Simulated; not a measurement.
Time series of an NVE run of MoSi2 (C11b type), cell Si36Mo18, begun in the crystal structure [in the run: it stayed crystalline; density 6.00 g/cm³, volume +4 % from the start crystal's]. Calculation: PBE (plane waves, PAW). Free energies are counted from the first row's. On the run's last frame a denser k-mesh moved the forces by 0.040 eV/Å rms, the static pressure by 0.09 GPa and the free energy by 2 meV/atom, which is about how far such values are converged.

| t (fs) | F − F0 (eV) | E_kin (eV) | P (GPa) |
|---|---|---|---|
| 0.0 | 0.000 | 7.710 | -0.40 |
| 184.0 | -0.268 | 7.979 | -0.07 |
| 368.0 | -0.399 | 8.109 | -0.49 |
| 552.0 | 0.446 | 7.268 | -0.42 |
| 736.0 | 0.344 | 7.369 | -0.18 |
| 920.0 | -0.385 | 8.098 | -0.71 |
| 1104.0 | 0.378 | 7.333 | -0.34 |
| 1288.0 | -0.687 | 8.400 | -0.65 |
| 1472.0 | 0.138 | 7.575 | -0.06 |
| 1656.0 | 1.893 | 5.824 | 0.54 |
| 1840.0 | -1.055 | 8.764 | -0.97 |
| 2024.0 | 0.664 | 7.048 | 0.11 |
| 2208.0 | 0.785 | 6.928 | -0.38 |
| 2392.0 | -0.494 | 8.204 | -0.75 |
| 2576.0 | -0.102 | 7.812 | -0.24 |
| 2760.0 | -0.309 | 8.021 | -0.46 |
| 2944.0 | -0.341 | 8.053 | -0.70 |
| 3128.0 | 0.627 | 7.085 | 0.21 |
| 3312.0 | -0.125 | 7.833 | -0.47 |
| 3496.0 | 0.465 | 7.244 | 0.01 |
| 3680.0 | -0.271 | 7.981 | -0.46 |
| 3864.0 | 0.742 | 6.970 | -0.06 |
| 4048.0 | -0.061 | 7.770 | -0.23 |
| 4232.0 | -0.113 | 7.820 | -0.29 |
| 4416.0 | -0.366 | 8.076 | -0.53 |
| 4600.0 | -0.068 | 7.778 | -0.36 |
| 4784.0 | -0.169 | 7.879 | -0.78 |
| 4968.0 | 0.109 | 7.600 | -0.16 |
| 5152.0 | 0.150 | 7.562 | 0.01 |
| 5336.0 | -0.321 | 8.029 | -0.05 |
| 5520.0 | -0.538 | 8.245 | -0.58 |
| 5704.0 | -0.377 | 8.088 | -0.51 |
| 5888.0 | -0.177 | 7.888 | 0.15 |
| 6072.0 | -0.708 | 8.415 | -0.64 |
| 6256.0 | -0.721 | 8.428 | -0.91 |
| 6440.0 | -0.086 | 7.796 | -0.05 |
| 6624.0 | -0.704 | 8.411 | -0.55 |
| 6808.0 | -0.436 | 8.143 | -0.62 |
| 6992.0 | 0.053 | 7.656 | -0.07 |
| 7176.0 | 0.012 | 7.699 | -0.54 |
| 7360.0 | 0.378 | 7.331 | 0.01 |
| 7544.0 | 0.043 | 7.666 | -0.34 |
| 7728.0 | 1.171 | 6.543 | 0.39 |
| 7912.0 | 0.398 | 7.311 | -0.28 |
| 8096.0 | -1.356 | 9.060 | -1.17 |
| 8280.0 | -0.174 | 7.882 | -0.03 |
| 8464.0 | 0.393 | 7.317 | -0.15 |
| 8648.0 | 0.265 | 7.444 | -0.46 |
| 8832.0 | -0.640 | 8.345 | -0.47 |
| 9016.0 | 0.589 | 7.119 | 0.25 |
| 9200.0 | 0.918 | 6.794 | -0.03 |

Estimate the mean temperature and pressure of the run and judge its energy conservation.

With 3N − 3 = 159 degrees of freedom, T = 2⟨E_kin⟩/((3N − 3)k_B) = 1137 ± 1 K over all steps; mean pressure -0.35 ± 0.02 GPa; F + E_kin drifts by -0.01 meV/atom per ps, negligible against the kinetic energy.
